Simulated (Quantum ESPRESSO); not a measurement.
# Variants of one calculation on Y4C7 (P2_1/c, 22 atoms in the cell)

```
Y4C7
1.0
    3.71004     0.00000     0.00000
    0.00000    13.71196     0.00000
   -1.63406     0.00000     6.25720
Y C
8 14
Direct
  0.63295   0.05539   0.26033
  0.36705   0.94461   0.73967
  0.36705   0.55539   0.23967
  0.63295   0.44461   0.76033
  0.94502   0.33703   0.33934
  0.05498   0.66297   0.66066
  0.05498   0.83703   0.16066
  0.94502   0.16297   0.83934
  0.00000   0.50000   0.50000
  0.00000   0.00000   0.00000
  0.53204   0.21605   0.07632
  0.46796   0.78395   0.92368
  0.46796   0.71605   0.42368
  0.53204   0.28395   0.57632
  0.62015   0.80355   0.45299
  0.37985   0.19645   0.54701
  0.37985   0.30355   0.04701
  0.62015   0.69645   0.95299
  0.73288   0.60472   0.95058
  0.26712   0.39528   0.04942
  0.26712   0.10472   0.54942
  0.73288   0.89528   0.45058
```

Base run A: Quantum ESPRESSO 7.5 with PBEsol, GBRV 1.5 ultrasoft (PBESOL) pseudopotentials, self-consistent single point.

Its settings: ecutwfc = 40 Ry; ecutrho = 320 Ry; occupations = smearing; smearing = cold; degauss = 0.0099958 Ry; potentials = {Y: y_pbesol_v1.4.uspp.F.UPF, C: c_pbesol_v1.2.uspp.F.UPF}; K_POINTS = automatic 5 2 3 0 0 0; conv_thr = 1e-10 Ry.

The starting cell comes from a database of computed structures (which also holds hypothetical and non-ambient phases and stackings), without a prior relaxation at this level. Without a gap this mesh is coarse (it stands for a supercell whose shortest vector is 19 Å).

ΔF is the free energy per atom less that of run A. 

Runs:
- B: nosym: default → true
- C: degauss: 0.0099958 Ry → 0.002205 Ry; K_POINTS: automatic 5 2 3 0 0 0 → automatic 8 2 5 0 0 0
- D: degauss: 0.0099958 Ry → 0.02205 Ry
- E: K_POINTS: automatic 5 2 3 0 0 0 → automatic 4 1 2 0 0 0
- F: nbnd: default → 76
- G: K_POINTS: automatic 5 2 3 0 0 0 → automatic 8 2 5 0 0 0
- H: ecutwfc: 40 Ry → 20 Ry; ecutrho: 320 Ry → 160 Ry
- I: conv_thr: 1e-10 Ry → 7.3e-14 Ry
- J: mixing_beta: default → 0.2; mixing_mode: default → TF
- K: mixing_ndim: default → 16

```json
[
 {"run": "A", "ΔF (meV/atom)": "0.00", "pressure (GPa)": "-2.82", "largest force (eV/Å)": "0.475", "k-points": "16"},
 {"run": "B", "ΔF (meV/atom)": "0.00", "pressure (GPa)": "-2.82", "largest force (eV/Å)": "0.475", "k-points": "16"},
 {"run": "C", "ΔF (meV/atom)": "-0.37", "pressure (GPa)": "-2.83", "largest force (eV/Å)": "0.480", "k-points": "42"},
 {"run": "D", "ΔF (meV/atom)": "2.7", "pressure (GPa)": "-2.83", "largest force (eV/Å)": "0.471", "k-points": "16"},
 {"run": "E", "ΔF (meV/atom)": "6.6", "pressure (GPa)": "-2.71", "largest force (eV/Å)": "0.482", "k-points": "6"},
 {"run": "F", "ΔF (meV/atom)": "0.00", "pressure (GPa)": "-2.82", "largest force (eV/Å)": "0.475", "k-points": "16"},
 {"run": "G", "ΔF (meV/atom)": "-0.38", "pressure (GPa)": "-2.83", "largest force (eV/Å)": "0.474", "k-points": "42"},
 {"run": "H", "ΔF (meV/atom)": "146.0", "pressure (GPa)": "-9.35", "largest force (eV/Å)": "0.666", "k-points": "16"},
 {"run": "I", "ΔF (meV/atom)": "0.00", "pressure (GPa)": "-2.82", "largest force (eV/Å)": "0.475", "k-points": "16"},
 {"run": "J", "ΔF (meV/atom)": "0.00", "pressure (GPa)": "-2.82", "largest force (eV/Å)": "0.475", "k-points": "16"},
 {"run": "K", "ΔF (meV/atom)": "0.00", "pressure (GPa)": "-2.82", "largest force (eV/Å)": "0.475", "k-points": "16"}
]
```

Run D against A: The free energy goes up by 2.7 meV/atom, the pressure moves little (-2.82 to -2.83 GPa) and the largest force hardly changes (0.475 to 0.471 eV/Å).

Run E against A: The free energy rises by 6.6 meV/atom, the pressure goes from -2.82 to -2.71 GPa and the largest force moves little (0.475 to 0.482 eV/Å).
